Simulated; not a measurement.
Defect migration in ZnAu (Pm-3m): Zn vacancy, neutral cell. Computed with PBE, PAW (plane waves to 420 eV).

36-site cell at the relaxed PBE lattice, a 2×2×3 k-point mesh shifted by half a step, smearing 0.10 eV, spin-restricted, no finite-size correction. No zero-point or tunnelling terms. Spin-orbit coupling is left out. Forms of the defect that were not tried may lie lower.

Barriers: single points on a 3×3×5 k-point mesh shifted by half a step at the bands' geometries (they differ from the bands' own by up to 0.07 eV, and are uncertain by about as much).

The step: one Au neighbour of the other sublattice jumps into the vacancy and becomes an antisite. Atoms about the jump, Cartesian Å from the middle of the jump, before and after:

```json
[
 {"atom": "Au1", "x0": "0.68", "y0": "-0.68", "z0": "0.62", "x1": "-0.68", "y1": "0.68", "z1": "-0.62"},
 {"atom": "Zn2", "x0": "-0.88", "y0": "0.87", "z0": "2.25", "x1": "-0.80", "y1": "0.80", "z1": "2.10"},
 {"atom": "Zn3", "x0": "2.28", "y0": "0.88", "z0": "-0.93", "x1": "2.11", "y1": "0.76", "z1": "-0.75"},
 {"atom": "Zn4", "x0": "-0.88", "y0": "-2.28", "z0": "-0.93", "x1": "-0.75", "y1": "-2.11", "z1": "-0.75"},
 {"atom": "Au5", "x0": "0.67", "y0": "2.44", "z0": "0.62", "x1": "0.83", "y1": "2.64", "z1": "0.76"},
 {"atom": "Au6", "x0": "-2.44", "y0": "-0.67", "z0": "0.62", "x1": "-2.64", "y1": "-0.83", "z1": "0.76"},
 {"atom": "Au7", "x0": "0.67", "y0": "-0.68", "z0": "-2.48", "x1": "0.75", "y1": "-0.76", "z1": "-2.65"}
]
```

Problem. Predict the transition state.

Solution. 
```tsv
atom	x	y	z
Au1	-0.09	0.09	-0.12
Zn2	-0.90	0.89	2.25
Zn3	2.32	0.84	-0.83
Zn4	-0.85	-2.32	-0.83
Au5	0.76	2.64	0.70
Au6	-2.64	-0.76	0.70
Au7	0.74	-0.75	-2.67
```
It lies 0.17 eV above the start and 0.14 eV above the end. The saddle point's order was not checked, and it lies on a symmetry element of the cell, where a band can be held.
